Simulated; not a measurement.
Subject: the energy of one form of ScAlN2 over another. The value is E(A) − E(B), in meV per atom.

A: ScAlN2 (Pm), 32 atoms in the cell; this is a structure built by hand that this text hasn't matched to a measured one, k-point mesh 8×4×4 on the run's own vectors.
```yaml
crystal:
  lattice:
    - [0.00000, -4.37821, 0.00000]
    - [-8.63534, 0.00000, -0.00139]
    - [-0.00131, 0.00000, -8.54871]
  atoms:
    - { symbol: Sc, position: [0.00000, 0.00359, 0.00155] }
    - { symbol: N, position: [0.00000, 0.74854, 0.01163] }
    - { symbol: Al, position: [0.50000, 0.00368, 0.74619] }
    - { symbol: N, position: [0.50000, 0.75721, 0.73715] }
    - { symbol: Sc, position: [0.50000, 0.74900, 0.00570] }
    - { symbol: N, position: [0.50000, 0.01059, 0.99260] }
    - { symbol: Sc, position: [0.00000, 0.75036, 0.74209] }
    - { symbol: N, position: [0.00000, 0.00021, 0.74882] }
    - { symbol: Sc, position: [0.00000, 0.00110, 0.49846] }
    - { symbol: N, position: [0.00000, 0.73851, 0.48729] }
    - { symbol: Sc, position: [0.50000, 0.00372, 0.25458] }
    - { symbol: N, position: [0.50000, 0.73940, 0.26219] }
    - { symbol: Al, position: [0.50000, 0.73981, 0.49511] }
    - { symbol: N, position: [0.50000, 0.00757, 0.50768] }
    - { symbol: Al, position: [0.00000, 0.74203, 0.25526] }
    - { symbol: N, position: [0.00000, 0.99915, 0.25211] }
    - { symbol: Sc, position: [0.00000, 0.49680, 0.00903] }
    - { symbol: N, position: [0.00000, 0.25123, 0.01419] }
    - { symbol: Sc, position: [0.50000, 0.49612, 0.74326] }
    - { symbol: N, position: [0.50000, 0.24261, 0.74674] }
    - { symbol: Al, position: [0.50000, 0.25166, 0.00775] }
    - { symbol: N, position: [0.50000, 0.49061, 0.00950] }
    - { symbol: Sc, position: [0.00000, 0.24873, 0.74661] }
    - { symbol: N, position: [0.00000, 0.49891, 0.74052] }
    - { symbol: Al, position: [0.00000, 0.49812, 0.49283] }
    - { symbol: N, position: [0.00000, 0.26127, 0.48707] }
    - { symbol: Al, position: [0.50000, 0.49774, 0.25561] }
    - { symbol: N, position: [0.50000, 0.26104, 0.25196] }
    - { symbol: Al, position: [0.50000, 0.25519, 0.49322] }
    - { symbol: N, position: [0.50000, 0.49682, 0.48931] }
    - { symbol: Al, position: [0.00000, 0.25882, 0.25303] }
    - { symbol: N, position: [0.00000, 0.49986, 0.26096] }
```

B: ScAlN2 (P1), 32 atoms in the cell; this is a structure built by hand that this text hasn't matched to a measured one, k-point mesh 6×6×3 on the run's own vectors.
```xyz
32
Lattice="6.7733 0.0313 0.0022 -3.3594 5.8750 -0.0069 0.0033 -0.0105 9.8797" Properties=species:S:1:pos:R:3 pbc="T T T"
Al     0.0618     1.9637     2.4253
Sc     5.1264     1.0016     4.7756
N      0.1423     1.9082     4.3188
N      5.0895     1.1295     2.0587
Al     0.0248     1.9460     7.3921
Sc     5.1073     1.0762     9.8159
N      0.1302     2.0143     9.2965
N      5.1872     1.0414     6.9697
Al     3.3471     1.9627     2.4664
Al     1.6706     0.9503     4.9044
N      3.2701     1.9037     4.4238
N      1.7130     1.1393     1.8485
Sc     3.3594     1.9781     7.2667
Al     1.7094     1.0732     9.8408
N      3.3061     2.0319     9.3504
N      1.5767     0.8897     6.8465
Sc     1.6931     4.8717     2.2539
Sc    -0.0091     3.9089     4.8588
N      1.6976     4.8929     4.3829
N     -0.0032     3.7657     1.8611
Sc     1.7261     4.8935     7.4009
Al     0.0357     3.8574     9.8234
N      1.7244     4.8300     9.5544
N     -0.0878     3.8709     6.9814
Sc    -1.6656     4.9302     2.2213
Sc     3.4454     3.9636     4.7915
N     -1.6504     5.0290     4.2950
N      3.4220     3.7850     1.9350
Al    -1.6948     4.9007     7.4561
Al     3.3965     3.8708     9.8826
N     -1.6796     4.9095     9.4371
N      3.5136     4.0107     6.8986
```

Computed with an electronic-structure code (plane waves, PAW), its PAW set soft_1, cutoff 420 eV, 500 eV for r2SCAN. The structures are at rest with PBE; other levels are single points on them. HSE06 runs on coarser k-point meshes, mended by the PBE difference between the two meshes. Neutral cells; Fermi-Dirac smearing of at most 0.05 eV in the solids, energies taken to zero width. The lattices are those relaxed with PBE, so at other levels the solids can be strained, which adds to the spread. Larger cells are relaxed from a start prepared with the learned potential CHGNet, on a coarser mesh till forces fall under 0.03 eV/Å, which some starts already meet. A dispersion term (D3(BJ), or D4 for r2SCAN) was computed beside these levels and is taken off wherever the name lacks it. Space groups of crystals are read within 0.01 Å. Static lattices, no vibrational contributions. Cells are local rest points, mostly with their start's symmetry.

Give the value at the level HSE06.

-12 meV/atom for A less B, so ScAlN2 (Pm) (A) lies lower.

List the value at the remaining levels and say how far they part.


```tsv
Method	value (meV/atom)	less HSE06
r2SCAN	0	12
```

The levels shown span 12 meV/atom, from HSE06 (-12) to r2SCAN (0).

The program is a quantum-chemistry and plane-wave code.
